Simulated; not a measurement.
H on the 1x1 (0001) surface of hexagonal La2O3 (cut with top plane O), one in a 2x2 cell, energies for each (53.8 Å²). Energies are against ½ H2(g), without zero-point or thermal terms; each row is named by its start.

Host crystal: hexagonal La2O3, with a band gap (PBE, scalar-relativistic without spin-orbit coupling).

Calculation: PBE (plane waves to 420 eV, PAW).

Slab: 41 atoms, 10.5 Å thick at the start under the adsorbate (thin: gaps and levels are the slab's own); k 3x3x1, smearing 0.01 eV, dipole-corrected; 20 atoms held, the rest relaxed; each run with such symmetry as its start has; spin-polarised, no spin-orbit, no U, no dispersion correction.

A negative adsorption energy means that the adsorbate is more stable on the surface than in its reference. Heights count from the host atoms within 0.3 Å of the top one.

| starting site | E_ads (eV) | height (Å) | nearest host atom (Å) | bonded to | change of the vacuum step (eV) | lateral drift (Å) | moment (μB) |
|---|---|---|---|---|---|---|---|
| top O | 1.51 | 0.97 | O 0.97 | O | -0.18 | 0.0 | 0.8 |
| top La | [?] | 2.44 | La 3.06 | none | [?] | 0.0 | 1.0 |
| hollow La-La-La-O-O-O over O at depth 2.2 Å | 2.14 | 0.81 | O 2.45 | 3 La | 0.13 | 0.0 | 1.0 |
| hollow beside O | 2.14 | 0.98 | O 1.43 | 2 La | 0.44 | 0.2 | 1.0 |
| bridge La-O (span 2.3 Å) | 2.14 | 1.39 | O 1.62 | La | 0.54 | 0.3 | 1.0 |

What belongs in the gaps?


- top La, E_ads (eV): 2.25
- top La, change of the vacuum step (eV): -0.05
